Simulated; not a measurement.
Most stable of the computed structures of the (111) surface of silicon against the chemical potentials. Δμ(H) counts from half an H2 molecule at 0 K. Candidates: no caps; H on every dangling bond; one H, on a one-bond Si at depth 0.0 Å; H on 3 of 4 dangling bonds, none on a one-bond Si at depth 0.0 Å. Reservoirs: Si: silicon. These are constructed structures in small cells; real faces may alloy, dewet or reconstruct in larger ones, and not all known structures of the face are among them. Slabs of about 14 Å, Fermi-Dirac smearing of 0.025 eV. Bottom of the slabs: built like the top, H on every dangling bond, free. Relaxed from the named starts with such symmetry as they have, on meshes of like density; energies extrapolated to zero smearing; spin-polarised except with H on every dangling bond; no spin-orbit coupling, no U.

All values below come from PBE (plane waves to 420 eV, PAW).

| Δμ(H) (eV) | lowest structure |
|---|---|
| -2.0 | no caps |
| -1.5 | ___ |
| -1.0 | ___ |
| -0.5 | H on every dangling bond |
| 0.0 | H on every dangling bond |

Problem. Some entries are withheld; supply them.

Solution. 
- -1.5, lowest structure: no caps
- -1.0, lowest structure: H on every dangling bond
